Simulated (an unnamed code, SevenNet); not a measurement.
ZnCl₂ (I-42d, No. 122): properties by level of theory

| level (code) | lattice constant a (Å) | lattice parameter c (Å) |
|---|---|---|
| SevenNet-0 (SevenNet) | 6.134 | 9.758 |
| PBE (unnamed code) | 5.897 | 10.037 |
| PBEsol (unnamed code) | 5.594 | 9.948 |
| PBE-D3(BJ) (unnamed code) | 5.356 | 10.333 |

The unnamed code's density-functional and Hartree–Fock values are scalar-relativistic unless marked +SOC, with PAW data made under PBE.

The unnamed code is an electronic-structure program.
